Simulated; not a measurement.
A structure of Rh 3C slid on a slip plane off equilibrium:

```xyz
9
Lattice="2.7096 0.0000 0.0000 -1.3548 2.3466 0.0000 0.2710 0.0000 19.9114" Properties=species:S:1:pos:R:3 pbc="T T T"
Rh     0.0000     0.0000     0.0000
Rh     0.0000     1.5644     2.2124
Rh     0.0000     3.1288     4.4248
Rh     0.0000     0.0000     6.6371
Rh     0.0000     1.5644     8.8495
Rh     0.0000     3.1288    11.0619
Rh     0.0000     0.0000    13.2743
Rh     0.0000     1.5644    15.4866
Rh     0.0000     3.1288    17.6990
```

The numbers are results of PBE (plane waves to 420 eV, PAW), not measurements. Scalar-relativistic, without spin–orbit coupling. Its k-point mesh 27×27×5, Fermi–Dirac width 0.1 eV.

Question: What forces act on the atoms (eV/Å, in the order given)?

Answer: 
```json
[
 {"atom": "Rh1", "Fx": "-0.409", "Fy": "-0.115", "Fz": "0.227"},
 {"atom": "Rh2", "Fx": "-0.034", "Fy": "0.001", "Fz": "-0.004"},
 {"atom": "Rh3", "Fx": "-0.026", "Fy": "-0.002", "Fz": "-0.002"},
 {"atom": "Rh4", "Fx": "0.001", "Fy": "0.000", "Fz": "-0.002"},
 {"atom": "Rh5", "Fx": "0.000", "Fy": "0.000", "Fz": "0.000"},
 {"atom": "Rh6", "Fx": "-0.001", "Fy": "0.000", "Fz": "0.002"},
 {"atom": "Rh7", "Fx": "0.026", "Fy": "0.002", "Fz": "0.002"},
 {"atom": "Rh8", "Fx": "0.034", "Fy": "-0.001", "Fz": "0.004"},
 {"atom": "Rh9", "Fx": "0.409", "Fy": "0.115", "Fz": "-0.227"}
]
```
